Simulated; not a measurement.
Consider ZrC in the rock salt structure (space group Fm-3m, No. 225; a = 4.7088 Å; relaxed with 0.1 eV smearing). Axes: x, y, z lie along the cube axes.

Level of theory: DFT with PBE, PAW potentials and a 420 eV plane-wave cutoff, no spin-orbit coupling.

Base values:

Pressure: 0.0 GPa

Modification: the cell is compressed by 1.00 % along z with no lateral relaxation; the atoms relax in the strained cell.

### Question
How does this affect the pressure?

### Answer
The pressure (mean of the normal stresses, compression positive) goes from zero to 2.3 GPa.

No phonon test of stability was made. The final runs are not spin-polarised.
